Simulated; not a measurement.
A geometry from early in the relaxation of germanium (100): free slab of 6 atomic planes, H on every dangling bond of both faces.

```
CELL_PARAMETERS angstrom
      8.14587     0.00000     0.00000
      0.00000     4.07294     0.00000
      0.00000     0.00000    26.50000
ATOMIC_POSITIONS crystal
  Ge 0.15321 0.00000 0.36415
  Ge 0.84679 0.00000 0.36415
  Ge 0.25000 0.50000 0.41849
  Ge 0.75000 0.50000 0.41849
  Ge 0.50000 0.50000 0.47283
  Ge 0.00000 0.50000 0.47283
  Ge 0.50000 0.00000 0.52717
  Ge 0.00000 0.00000 0.52717
  Ge 0.75000 0.00000 0.58151
  Ge 0.25000 0.00000 0.58151
  Ge 0.84679 0.50000 0.63585
  Ge 0.15321 0.50000 0.63585
  H  0.20644 0.00000 0.30721
  H  0.79356 0.00000 0.30721
  H  0.79356 0.50000 0.69279
  H  0.20644 0.50000 0.69279
```

Model: 16-atom slab, 10.2 Å thick at the start with caps and adatoms (thin: gaps and levels are the slab's own), 4x7x1 mesh, Fermi-Dirac 0.025 eV, dipole correction, one frame; held to the start's symmetry, so lower structures may exist; no spin, no spin-orbit, no U.

Q: Which of the free atoms feel forces over three tenths of the largest in PBE run with an electronic-structure code, and what are they?

A: 

| atom | Fx (eV/Å) | Fy | Fz |
|---|---|---|---|
| Ge3 | -1.10 | 0.00 | -1.03 |
| Ge4 | 1.10 | 0.00 | -1.03 |
| Ge9 | 1.10 | 0.00 | 1.03 |
| Ge10 | -1.10 | 0.00 | 1.03 |
| Ge1 | 0.70 | 0.00 | 0.85 |
| Ge2 | -0.70 | 0.00 | 0.85 |
| Ge11 | -0.70 | 0.00 | -0.85 |
| Ge12 | 0.70 | 0.00 | -0.85 |
| Ge6 | 0.00 | 0.00 | 0.41 |
| Ge8 | 0.00 | 0.00 | -0.41 |
| Ge5 | 0.00 | 0.00 | -0.39 |
| Ge7 | 0.00 | 0.00 | 0.39 |
